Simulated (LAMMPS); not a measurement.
System: a twist boundary about [110] in Al (fcc), boundary plane (110), in-plane axes [1-12] of one grain along [-112] of the other.

All values are model results, not measurements: classical force field (static), pair style adp, file AlCu.adp; code LAMMPS.

| Property | Result |
|---|---|
| boundary energy (lowest found) | 0.431 J/m² |
| excess volume | 0.17 Å |
| Σ | 3 |
| rotation about the axis | 70.53 ° |
| disorientation (full cubic symmetry) | 60.00 ° |
| largest excess energy of an atom | 0.11 eV |
| lattice constant at 0 K | 4.050 Å |
| cost | about 40 core-seconds (a rough figure) |

Potential: file AlCu.adp of the LAMMPS distribution; its header cites Apostol and Mishin, Phys Rev B 83, 054116 (2011).
